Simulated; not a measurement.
Structures of equal composition on the (113) surface of silicon: 1 pair of surface atoms bonded, C on one of 4 surface atoms, Cl on every dangling bond; 1 pair of surface atoms bonded, C on one of 4 atoms under the surface, Cl on every dangling bond. The slabs share one bottom face, and each structure is named by its start. These are constructed structures in small cells; real faces may alloy, dewet or reconstruct in larger ones, and not all known structures of the face are among them. Slabs of about 17 Å, Fermi-Dirac smearing of 0.025 eV. Bottom of the slabs: built like the top, H on every dangling bond, free. Relaxed from the named starts with such symmetry as they have, on meshes of like density; energies extrapolated to zero smearing; spin only where a row says so; no spin-orbit coupling, no U. Brackets mark spin-polarised runs, whose order is one that fits the cell. Where a second, spin-polarised start was run, the lower counts.

These are PBE (plane waves to 420 eV, PAW) values and carry that method's errors.

**Question.** Put the candidates in order of energy per 1x1 cell, lowest first, for PBE.

**Answer.** 1 pair of surface atoms bonded, C on one of 4 atoms under the surface, Cl on every dangling bond (0.000 eV (1 C–Si bonds formed; like top atoms buckled by 0.5 Å), gap 0.86 eV on the mesh), 1 pair of surface atoms bonded, C on one of 4 surface atoms, Cl on every dangling bond (0.303 eV (1 C–Si bonds formed), gap 1.00 eV on the mesh)
